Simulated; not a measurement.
LiH: response to strain

The reference is LiH in the rock salt structure (space group Fm-3m, No. 225).

```yaml
crystal:
  lattice:
    - [0.00000, 2.00356, 2.00356]
    - [2.00356, 0.00000, 2.00356]
    - [2.00356, 2.00356, 0.00000]
  atoms:
    - { symbol: H, position: [0.00000, 0.00000, 0.00000] }
    - { symbol: Li, position: [0.50000, 0.50000, 0.50000] }
```

Cartesian axes are those of the cell as printed.

Strains are applied to the cell and any free atomic positions relax.

Method: PBE, PAW, cutoff 420 eV, no SOC.

Candidates:
(a) uniaxial strain ε_yy = −2.18 %
(b) strain tensor (xx, yy, zz, yz, xz, xy) = (+2.77, −1.25, −0.80, −1.21, +0.46, −1.02) %
(c) isotropic strain +1.76 %
(d) isotropic strain +3.85 %

Before the change:

```
Item        Value
--------  -------
Band gap  2.98 eV
```

Question: Order them by band gap, highest first.

Answer: (d) isotropic strain +3.85 % (3.06 eV), (c) isotropic strain +1.76 % (3.02 eV), (a) uniaxial strain ε_yy = −2.18 % (2.76 eV), (b) strain tensor (xx, yy, zz, yz, xz, xy) = (+2.77, −1.25, −0.80, −1.21, +0.46, −1.02) % (2.55 eV)

Whether these cells are dynamically stable was not tested.
